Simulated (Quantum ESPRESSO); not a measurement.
**Habitual settings against a tight run: Te (P1, 3 atoms in the cell)**

Self-consistent single point.

```
CELL_PARAMETERS angstrom
      4.60135     0.00000     0.00000
     -2.30068     3.98489     0.00000
      0.00000     0.00000     5.90006
ATOMIC_POSITIONS crystal
  Te 0.25916 0.00014 0.32859
  Te 0.99841 0.25880 0.67336
  Te 0.74243 0.74106 0.99804
```

Computed with LDA (PZ), PSlibrary ultrasoft (LDA) pseudopotentials (plane waves; Quantum ESPRESSO).

Base settings: ecutwfc = 40 Ry; ecutrho = 240 Ry; occupations = smearing; smearing = gaussian; degauss = 0.0073499 Ry; potentials = {Te: Te.pz-n-rrkjus_psl.1.0.0.UPF}; K_POINTS = automatic 6 6 4 0 0 0; conv_thr = 1e-11 Ry.

Tight run (finer mesh or higher cutoff; not a proven limit): ecutwfc: 40 Ry → 56 Ry; ecutrho: 240 Ry → 336 Ry; conv_thr: 1e-11 Ry → 7.3e-11 Ry; K_POINTS: automatic 6 6 4 0 0 0 → automatic 9 9 6 0 0 0. It gave top of the valence band (on the code's own zero) 4.95 eV; gap on the k-point mesh 0.24 eV; pressure -2.71 GPa; largest force (vector length) 0.322 eV/Å.

Quick runs, as changes from the base:
- A: the base itself
- B: ecutwfc: 40 Ry → 32 Ry; ecutrho: 240 Ry → 192 Ry; pseudopotentials: {Te: Te.pz-n-rrkjus_psl.1.0.0.UPF} → {Te: Te.pbe-n-rrkjus_psl.1.0.0.UPF}; K_POINTS: automatic 6 6 4 0 0 0 → automatic 2 2 2 0 0 0; input_dft: default → pbesol [PBEsol]
- C: ecutwfc: 40 Ry → 20 Ry; ecutrho: 240 Ry → 120 Ry; conv_thr: 1e-11 Ry → 7.3e-05 Ry; K_POINTS: automatic 6 6 4 0 0 0 → automatic 4 4 4 0 0 0
- D: ecutwfc: 40 Ry → 20 Ry; ecutrho: 240 Ry → 120 Ry; smearing: gaussian → fermi-dirac; degauss: 0.0073499 Ry → 0.036749 Ry; K_POINTS: automatic 6 6 4 0 0 0 → automatic 2 2 2 1 1 1
- E: ecutwfc: 40 Ry → 32 Ry; ecutrho: 240 Ry → 192 Ry; smearing: gaussian → marzari-vanderbilt; degauss: 0.0073499 Ry → 0.019992 Ry; pseudopotentials: {Te: Te.pz-n-rrkjus_psl.1.0.0.UPF} → {Te: Te.pbe-n-rrkjus_psl.1.0.0.UPF}; K_POINTS: automatic 6 6 4 0 0 0 → automatic 6 6 6 0 0 0; input_dft: default → pbesol [PBEsol]
- F: ecutwfc: 40 Ry → 24 Ry; ecutrho: 240 Ry → 144 Ry; pseudopotentials: {Te: Te.pz-n-rrkjus_psl.1.0.0.UPF} → {Te: Te.pbe-n-rrkjus_psl.1.0.0.UPF}; K_POINTS: automatic 6 6 4 0 0 0 → automatic 3 3 3 0 0 0; input_dft: default → pbesol [PBEsol]

Energies are extrapolated to zero smearing width, which holds to low order in the width alone (under cold and Methfessel-Paxton smearing the free energy itself is taken).

Dashes: energy of B, E, F, another energy zero; time of B, C, D, F, under 30 s; gap of D, E, no gap found.

Gaps are read on each run's own mesh, which may miss the band edges.

† marks runs with another functional, U, potentials or spin treatment: their distance from the tight run is not a convergence error alone.

The count of work is k-points × plane waves × bands × iterations; it is no time. Core times come from one kind of shared machine and are given to one figure; runs under 30 s give none.

The starting cell comes from a database of computed structures (which also holds hypothetical and non-ambient phases and stackings), without a prior relaxation at this level. Its atoms were displaced at random from the sites of space group no. 152. Spin-orbit coupling is off.

| run | energy less tight (meV/atom) | pressure less tight (GPa) | largest miss in a force vector (eV/Å) | gap on the mesh less tight (eV) | count of work / tight | core time / tight (rough) |
|---|---|---|---|---|---|---|
| A | 1.7 | 0.01 | 0.006 | 0.000 | 0.19 | 0.2 |
| B† | – | 1.99 | 0.533 | 0.208 | 0.015 | – |
| C | 4.1 | -0.02 | 0.013 | 0.220 | 0.014 | – |
| D | 80.2 | 1.49 | 0.358 | – | 0.011 | – |
| E† | – | 1.05 | 0.084 | – | 0.22 | 0.2 |
| F† | – | 1.17 | 0.057 | 0.394 | 0.016 | – |

Among the runs at the tight run's level, the energy misses run from 1.7 to 80.2 meV/atom.
